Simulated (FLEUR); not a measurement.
A self-consistent single point of ZrNi₂P₂ (I4/mmm, 5 atoms in the cell) with FLEUR.

Level of theory: PBEsol, all-electron FLAPW (FLEUR), scalar-relativistic valence.

```xyz
5
Lattice="-1.8883 1.8883 4.8794 1.8883 -1.8883 4.8794 1.8883 1.8883 -4.8794" Properties=species:S:1:pos:R:3 pbc="T T T"
Zr     0.0000     0.0000     0.0000
Ni     1.8883     0.0000     2.4397
Ni     0.0000     1.8883     2.4397
P      0.0000     0.0000     6.0285
P      0.0000     0.0000     3.7304
```

Reference input (self-consistent single point, DFT, LDA (Perdew-Zunger), all-electron FLAPW (FLEUR), scalar-relativistic valence): Kmax = 4.3 1/bohr; GmaxXC = 12.9 1/bohr; xcFunctional = pz; jspins = 1; l_soc = F; mode = gauss; fermiSmearingEnergy = 0.00999582 Htr; mesh (inpgen div1-3) = 8 8 8; inpgen gamma flag = true; Gmax = 12.9 1/bohr; numbands = 0; maxIterBroyd = 40. This run's input differs from it in these lines:

```diff
@@ -17,3 +17,3 @@
 &comp jspins=1 /
-&exco xctyp='pz' /
+&exco xctyp='PBEs' /
 &kpt div1=8 div2=8 div3=8 gamma=t /
@@ -30,3 +30,3 @@
       <coreElectrons ctail="T" frcor="F" kcrel="0" coretail_lmax="0"/>
-      <xcFunctional name="pz" relativisticCorrections="F"/>
+      <xcFunctional name="PBEs" relativisticCorrections="F"/>
       <magnetism jspins="1"/>
```

Log, with long lists cut:

```
 Iteration:     1   Distance:      22.20601388 me/bohr^3
 Iteration:     2   Distance:      13.51494552 me/bohr^3
 Iteration:     3   Distance:       8.11598465 me/bohr^3
 Iteration:     4   Distance:      14.02258224 me/bohr^3
 Iteration:     5   Distance:       6.16233788 me/bohr^3
   [... 10 lines left out ...]
 Iteration:    16   Distance:       0.00054359 me/bohr^3
 Iteration:    17   Distance:       0.00020868 me/bohr^3
 Iteration:    18   Distance:       0.00003274 me/bohr^3
 Iteration:    19   Distance:       0.00000450 me/bohr^3
 Reset of history
 Run finished successfully
 Stop message:
   Structural relaxation: new displacements generated

[file out, last iteration]
             iter=     20
[...]
          total density-effective poten   -1.1727263932E+04
          total charge density-energy d   -2.8227621979E+02
 Updated energy parameters for spin:           1
[...]
 fermi energy and band-weighting factors:
    0.752570    0.757498

[...]
FERMIE:
          first approx. to ef    (T=0)  :   0.433256 htr   (energy of the highest occ. eigenvalue)
          number of occ. states  (T=0)  :       1591
          first approx. to seigv (T=0)  : -20.182652 htr
          sum of weights of occ. states :  27.000000
          sum of semicore charge        :   0.000000 e
          fermi energy=   0.43184 har   work function= -11.75089 ev
   [... lines left out ...]
          total moment                 =     0.00000
 Direct bandgap for spin            1 :    8.6973337324556255E-003  Htr
 ---->    free energy=                     -7319.5158036090 htr
   [... lines left out ...]
 TOTAL FORCE FOR ATOM TYPE=  1  X=  0.000   Y=  0.000   Z=  0.000
                       FX_TOT= 0.000000 FY_TOT= 0.000000 FZ_TOT= 0.000000
 TOTAL FORCE FOR ATOM TYPE=  2  X=  0.000   Y=  3.568   Z= -4.610
                       FX_TOT= 0.000000 FY_TOT= 0.000000 FZ_TOT= 0.000000
 TOTAL FORCE FOR ATOM TYPE=  3  X=  0.000   Y=  0.000   Z= -7.049
                       FX_TOT= 0.000000 FY_TOT= 0.000000 FZ_TOT= 0.011077
```

The run converged in 19 iterations. FLEUR gives forces in its relaxation mode, with a further iteration, so its stop message speaks of a relaxation. 

The starting cell comes from a database of computed structures (which also holds hypothetical and non-ambient phases and stackings), without a prior relaxation at this level. Its lattice was rescaled by a random factor within 2.5 % of one. Spin polarisation is off, so a magnetic state, if there is one, cannot be reached. Values depend on the basis (sphere radii, cutoffs, local orbitals), which need not be converged, and forces are rough at this Gmax (three times Kmax). What the log calls the free energy is the internal energy, since FLEUR leaves out the entropy term with Gaussian smearing. The log's line on a gap gives a spacing of levels on this mesh, which the program prints for metals too.

Cost on one core of a shared machine: roughly 4 min.
